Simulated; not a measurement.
**PBE against PBEsol: SrO, uniaxial strain ε_yy = −4.27 %**

Start from SrO in the rock salt structure (space group Fm-3m, No. 225; a = 5.195 Å). Axes: x, y, z lie along the cube axes.

(Cell as relaxed with PBE.)

Levels (PAW): PBE (420 eV, without spin-orbit coupling); PBEsol (420 eV, no spin-orbit coupling).

Each level relaxes its own structure.

```tsv
base	PBE	PBEsol
volume per atom	17.53 Å³	16.80 Å³
lattice parameter a	5.195 Å	5.122 Å
band gap	3.33 eV	3.20 eV
```

One thing is altered: uniaxial strain ε_yy = −4.27 %, all other strain components held at zero, atoms relaxed at fixed cell.

```json
[
 {"quantity": "energy relative to the base (free energy F)", "PBE": "+19 meV/atom", "PBEsol": "+21 meV/atom"},
 {"quantity": "shortest interatomic distance", "PBE": "2.487 Å", "PBEsol": "2.452 Å"},
 {"quantity": "pressure (mean of the normal stresses, compression positive)", "PBE": "4.49 GPa", "PBEsol": "5.01 GPa"}
]
```

PBE's energy relative to the base lies 2.0 meV/atom below PBEsol's; PBE's shortest interatomic distance lies 0.035 Å above PBEsol's (1.4 %); PBE's pressure lies 0.52 GPa below PBEsol's. Neither level is exact; PBEsol is the comparison here, not a measurement.

Gaps are read on the SCF mesh and a high-symmetry path. Whether these cells are dynamically stable was not tested.
